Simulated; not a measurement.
A structure of ZrO2 (baddeleyite start, 24-atom cell) (held in this type by symmetry, stable or not) off equilibrium:

```
CELL_PARAMETERS angstrom
      4.28012     0.00000     5.25757
     -5.15399     5.22811     0.00000
     -5.15399    -5.22811     0.00000
ATOMIC_POSITIONS crystal
  Zr 0.71587 0.93904 0.48385
  Zr 0.71587 0.43904 0.98385
  Zr 0.28413 0.56097 0.01615
  Zr 0.28413 0.06097 0.51615
  Zr 0.78413 0.01616 0.06096
  Zr 0.78413 0.51616 0.56096
  Zr 0.21587 0.48384 0.43903
  Zr 0.21587 0.98384 0.93903
  O  0.97935 0.13964 0.39567
  O  0.97935 0.63964 0.89567
  O  0.02065 0.36035 0.10433
  O  0.02065 0.86035 0.60433
  O  0.52065 0.60432 0.36035
  O  0.52065 0.10432 0.86035
  O  0.47935 0.89568 0.13964
  O  0.47935 0.39568 0.63964
  O  0.34712 0.80519 0.47944
  O  0.34712 0.30519 0.97944
  O  0.65288 0.69481 0.02056
  O  0.65288 0.19481 0.52056
  O  0.15288 0.52056 0.69481
  O  0.15288 0.02056 0.19481
  O  0.84712 0.97944 0.80519
  O  0.84712 0.47944 0.30519
```

Method: PBE (plane waves to 420 eV, PAW). No spin–orbit coupling. Its k-point mesh 4×4×4, Fermi–Dirac width 0.01 eV.

### Question
What forces act on the atoms (eV/Å, in the order given), and what is the pressure?

### Answer
| atom | Fx | Fy | Fz |
|---|---|---|---|
| Zr1 | -3.052 | -0.378 | -0.885 |
| Zr2 | -3.052 | -0.378 | -0.885 |
| Zr3 | 3.052 | 0.378 | 0.885 |
| Zr4 | 3.052 | 0.378 | 0.885 |
| Zr5 | 3.052 | -0.378 | 0.885 |
| Zr6 | 3.052 | -0.378 | 0.885 |
| Zr7 | -3.052 | 0.378 | -0.885 |
| Zr8 | -3.052 | 0.378 | -0.885 |
| O9 | 0.121 | -0.008 | 0.084 |
| O10 | 0.121 | -0.008 | 0.084 |
| O11 | -0.121 | 0.008 | -0.084 |
| O12 | -0.121 | 0.008 | -0.084 |
| O13 | -0.121 | -0.008 | -0.084 |
| O14 | -0.121 | -0.008 | -0.084 |
| O15 | 0.121 | 0.008 | 0.084 |
| O16 | 0.121 | 0.008 | 0.084 |
| O17 | 0.585 | -0.078 | 0.102 |
| O18 | 0.585 | -0.078 | 0.102 |
| O19 | -0.585 | 0.078 | -0.102 |
| O20 | -0.585 | 0.078 | -0.102 |
| O21 | -0.585 | -0.078 | -0.102 |
| O22 | -0.585 | -0.078 | -0.102 |
| O23 | 0.585 | 0.078 | 0.102 |
| O24 | 0.585 | 0.078 | 0.102 |

Pressure: 1.77 GPa.
